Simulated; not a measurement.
Thickness series in Ag2S

Take Ag$_{2}$S in the anti-fluorite structure (space group Fm-3m, No. 225; a = 6.1913 Å; a model cell, its experimental status unchecked) as the base. Axes: x, y, z lie along the cube axes.

Free-standing slabs (3 atom(s) a layer) normal to [111] with 15 Å of vacuum; in-plane cell held at bulk.

Method: DFT with r2SCAN, PAW potentials and a 500 eV plane-wave cutoff, scalar-relativistic without spin-orbit coupling.

Notes on the quantities. excess energy per area of both faces: slab less bulk energy over the cell's area: twice a surface energy; uncertain by up to 0.2 J/m².

```csv
variant,change of the spacing d12 from its bulk value of 0.894 Å,excess energy per area of both faces,shortest interatomic distance,thickness between the outermost nuclei
base,–,–,268.1 pm,–
1 layer,?,–,259.4 pm,1.17 Å
2 layers,-101.8 %,0.46 J/m²,252.8 pm,4.04 Å
3 layers,-86.7 %,0.6 J/m²,253.0 pm,7.83 Å
4 layers,-92.1 %,0.5 J/m²,252.9 pm,11.26 Å
5 layers,?,0.5 J/m²,252.9 pm,14.91 Å
6 layers,?,0.5 J/m²,252.9 pm,18.46 Å
```

**Question.** Fill in the withheld entries from the trend.

**Answer.** 
- 1 layer, change of the spacing d12 from its bulk value of 0.894 Å: -34.8 %
- 5 layers, change of the spacing d12 from its bulk value of 0.894 Å: -89.7 %
- 6 layers, change of the spacing d12 from its bulk value of 0.894 Å: -90.5 %

The excess energy carries the mismatch between the slab's and the bulk's meshes. Whether these cells are dynamically stable was not tested. All final runs are without spin polarisation. This is not the structure that Ag2S has at room temperature and ambient pressure.
